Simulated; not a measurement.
Surface energy of faces of beta Ga2O3 in PBE and in LDA, in the program (plane waves, PAW). Symmetric slabs relaxed with PBE from ideal cuts in 1x1 cells (the lowest computed cut and spin start of each face; real faces may reconstruct in larger cells); LDA values are single points on them, with the bulk at the same level. No spin-orbit coupling, no U.

| face | PBE (J/m²) | LDA (J/m²) |
|---|---|---|
| (001) | 1.63 | 2.04 |
| (100) | 0.47 | 0.82 |
| (101) (4 Ga–O bonds formed; 2 Ga–O bonds broke; O ended outermost) | 1.59 | 1.88 |
| (110) (2 Ga–O bonds formed; 6 Ga–O bonds broke; O ended outermost) | 1.33 | 1.68 |
| (111) | 1.21 | ? |

Question: Fit a straight line y = a·x + b by least squares to the 4 complete rows (x: PBE (J/m²); y: LDA (J/m²)).

Answer: the means are x̄ = 1.2550 and ȳ = 1.6050; Σ(x − x̄)² = 0.87470 and Σ(x − x̄)(y − ȳ) = 0.87710, so a = 1.003 and b = ȳ − a·x̄ = 0.347. The largest residual is 0.061.

Question: What does the line predict for the withheld row, (111), and what did the calculation give?

Answer: the line gives 1.56; the calculation gave 1.66, a miss of 0.10, larger than any residual of the fitted rows.

The program is an electronic-structure code.
